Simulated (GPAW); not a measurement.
**GPAW on DyGa₃ (Pm-3m, 4 atoms in the cell)**

A self-consistent loop that failed, and attempts to fix it. Method: DFT LDA (Perdew-Wang 92), plane waves, GPAW PAW datasets LDA (gpaw-data 1.0.1).

This input was run:

```python
from ase import Atoms
from ase.units import GPa
from gpaw import GPAW

atoms = Atoms(['Dy', 'Ga', 'Ga', 'Ga'],
              cell=[[4.252921, 0.000000, 0.000000],
                    [0.000000, 4.252921, 0.000000],
                    [0.000000, 0.000000, 4.252921]],
              scaled_positions=[[0.000000, 0.000000, 0.000000],
                                [0.500000, 0.500000, 0.000000],
                                [0.000000, 0.500000, 0.500000],
                                [0.500000, 0.000000, 0.500000]],
              pbc=True)

atoms.set_initial_magnetic_moments([5.0, 0.0, 0.0, 0.0])

calc = GPAW(spinpol=True,
            mode={'name': 'pw', 'ecut': 850},
            xc='LDA',
            kpts={'size': (4, 4, 4), 'gamma': True},
            occupations={'name': 'methfessel-paxton', 'width': 0.1, 'order': 0},
            nbands=-8,
            convergence={'forces': 0.001},
            symmetry={'symmorphic': False, 'tolerance': 0.0005},
            maxiter=100)

atoms.calc = calc

energy = atoms.get_potential_energy()
print('Energy (eV):', round(energy, 6))
forces = atoms.get_forces()
print('Forces (eV/Ang):')
print(forces.round(5))
stress = atoms.get_stress()
print('Stress (GPa, Voigt):', (stress / GPa).round(4))
```

Output (repeated stretches shortened):

```
     iter     time        total  log10-change:         magmom
                         energy   eigst   dens  force
iter:   1 --:--:--   -35.777168                          +4.8385
iter:   2 --:--:--   -17.348626   -0.50  -0.75           +1.5808
iter:   3 --:--:--   -18.611936   -1.92  -1.26           +2.8338
iter:   4 --:--:--   -28.072250   -0.45  -1.24           +4.8578
iter:   5 --:--:--   -19.673706   -0.71  -0.78           +3.4792
   [... 24 lines left out ...]
iter:  30 --:--:--   -18.840923   -3.04  -2.05           +4.4393
iter:  31 --:--:--   -18.843526   -4.09  -2.64           +4.4683
iter:  32 --:--:--   -18.864285   -4.18  -2.65           +4.5868
iter:  33 --:--:--   -18.857013   -4.80  -2.83           +4.6296
   [... lines left out ...]
iter:  99 --:--:--   -18.868577   -5.02  -2.04           +4.5803
iter: 100 --:--:--   -18.834298   -4.20  -2.05           +4.5662

Did not converge!

Here are some tips:

1) Make sure the geometry and spin-state is physically sound.
2) Use less aggressive density mixing.
3) Solve the eigenvalue problem more accurately at each scf-step.
4) Use a smoother distribution function for the occupation numbers.
5) Try adding more empty states.
6) Use enough k-points.
7) Don't let your structure optimization algorithm take too large steps.
8) Solve the Poisson equation more accurately.
9) Better initial guess for the wave functions.

See details here:

    https://gpaw.readthedocs.io/documentation/convergence.html
Traceback (most recent call last):
   [... frames left out ...]
gpaw.KohnShamConvergenceError: Did not converge!  See text output for help.
```

### Question
Which changes of the SCF settings fix it?

### Answer
One answer among several that fit: Convergence came with: mixer.method: default → sum. In a separate run, with the default mixer, it also came with: occupations.name: methfessel-paxton → fermi-dirac; occupations.width: 0.1 eV → 0.2 eV; occupations.order: 0 → default.

```csv
change,ending,iterations,free energy with smearing term (eV/atom),net moment (μB/atom)
mixer.beta: default → 0.05; mixer.nmaxold: default → 16,not converged,100,–,–
mixer.method: default → sum,converged,24,-4.7293,1.16
"eigensolver: default → {name: davidson, niter: 3}",not converged,100,–,–
"eigensolver: default → {name: davidson, niter: 5}",not converged,100,–,–
occupations.name: methfessel-paxton → fermi-dirac; occupations.width: 0.1 eV → 0.2 eV; occupations.order: 0 → default,converged,67,-4.8936,1.16
```

The starting cell comes from a database of computed structures (which also holds hypothetical and non-ambient phases and stackings), without a prior relaxation at this level. Its lattice was rescaled by up to half a per cent. The two converged runs differ in smearing, so their free energies don't tell which state is lower. Only ferromagnetic order fits in this cell, and plain LDA without a U describes the open 4f shell of Dy poorly: the runs show how the loop converges, not the ground state.
